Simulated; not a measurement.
The parent structure is YN in the rock salt structure (space group Fm-3m, No. 225; a = 4.906 Å).

It is then changed as follows: a hydrostatic pressure of 0.3 GPa.

All numbers come from plane-wave PAW DFT at the PBE level (unnamed code 420 eV), no spin-orbit coupling, earlier PAW set.

Base, band edges from the VBM (valence, conduction): X -0.40, 0.21; W -1.55, 3.98; L -2.22, 5.64; Γ 0.00, 3.13; K -1.30, 2.45; U -1.30, 2.45 eV.

Q: Give the band edges at the high-symmetry points of the new zone, measured from its valence-band maximum.

A: 
```tsv
point	valence edge (eV)	conduction edge (eV)
Γ	0.00	3.13
X	-0.40	0.21
U	-1.30	2.45
K	-1.30	2.45
L	-2.22	5.65
W	-1.55	3.98
```

The gap is 0.21 eV, indirect, Γ → X.

Load acts through the strain it causes; cell and atoms are relaxed under it. No phonon test of stability was made. A zero or small gap of YN can be the functional's error rather than a property of the material.
